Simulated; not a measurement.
Several settings converged on Au (Fm-3m, 1 atom in the cell)

```
Au
1.0
    0.00000     2.03388     2.03388
    2.03388     0.00000     2.03388
    2.03388     2.03388     0.00000
Au
1
Direct
  0.00000   0.00000   0.00000
```

Base method: PBEsol, PAW files made with PBE (plane waves).

Base settings: basis.ecutwfc = 420 eV; kpoints.mp_grid.grid = 14 14 14; hamiltonian.xc = pbesol; hamiltonian.pseudopotentials = {kind: paw} (the program's default PAW files); scf.occupations.method = fermi_dirac; scf.occupations.width = 0.1 eV.

The count of work is k-points × plane waves × bands × iterations; it is no time. Core times come from one kind of shared machine, to one figure; runs under 30 s give none.

**The q mesh of the phonons**

In this ladder: kpoints.mp_grid.grid = 12 12 12; phonons.method = dfpt.

Only quantities that move along the ladder and can be compared are tabulated.

Thermal sums run over frequencies interpolated from this q mesh.

```tsv
phonons.qmesh	zero-point energy (meV/atom)	vibrational free energy at 300 K (meV/atom)	core time / last (rough)
2 2 2	17.90	-64.59	–
3 3 3	17.27	-67.53	0.1
4 4 4	17.16	-68.84	0.3
6 6 6	17.16	-68.86	1
```

Coarsest phonons.qmesh that holds the zero-point energy within 0.5 meV/atom of the last step, with all finer ones: 3 3 3, at about 0.1 of the last step's time; the step before is off by 0.74 meV/atom.

Coarsest phonons.qmesh that holds the vibrational free energy at 300 K within 1 meV/atom of the last step, with all finer ones: 4 4 4, at about 0.3 of the last step's time; the step before is off by 1.3 meV/atom.

**The size of a vacancy's supercell**

On Au (Fm-3m, 2 atoms in the cell), and larger cells.

Steps: 2 x 1 x 1 supercell, one Au atom taken out, nothing relaxed; 2 x 2 x 1 supercell, one Au atom taken out, nothing relaxed; and so on, with the mesh thinned in proportion.

Only quantities that move along the ladder and can be compared are tabulated.

```tsv
atoms	unrelaxed vacancy energy (eV)	count of work / last
2	0.657	0.071
4	0.641	0.29
8	0.483	0.18
12	0.623	1.5
18	0.670	2.4
27	0.600	1.0
```

Smallest size that holds the unrelaxed vacancy energy within 0.1 eV: not settled: the last two steps still differ by 0.070 eV, over half the tolerance, so the ladder does not show it.

On the base run: the starting cell has typed, rounded lattice constants, without a prior relaxation at this level. Its lattice was rescaled by up to half a per cent.

Left out of this page: 1 run of the series stopped by limits of time or memory.

Keys are those of the program.
